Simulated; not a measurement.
```yaml
crystal:
  lattice:
    - [2.78618, 0.00000, 0.00000]
    - [-1.39309, 2.41291, 0.00000]
    - [0.00000, 0.00000, 16.36919]
  atoms:
    - { symbol: Pt, position: [0.00000, 0.00000, 0.00214] }
    - { symbol: Pt, position: [0.66667, 0.33333, 0.14480] }
    - { symbol: Pt, position: [0.33333, 0.66667, 0.28571] }
    - { symbol: Pt, position: [0.00000, 0.00000, 0.42663] }
    - { symbol: Pt, position: [0.66667, 0.33333, 0.56928] }
    - { symbol: Pt, position: [0.00000, 0.00000, 0.71360] }
    - { symbol: Pt, position: [0.66667, 0.33333, 0.85783] }
```

The numbers are results of PBE (plane waves to 420 eV, PAW), not measurements. Scalar-relativistic, without spin–orbit coupling. Its k-point mesh 27×27×7, Fermi–Dirac width 0.1 eV.

Task: Which polytype is this, and how does it compare with the cubic form?

Result: Pt 7H (hccchhh), stacking ACBACAC, hexagonality 57 %, space group P-3m1 (a stacking that need not occur in nature); +35 meV/atom against 3C, layer spacing over a = 0.8393 (ideal 0.8165).
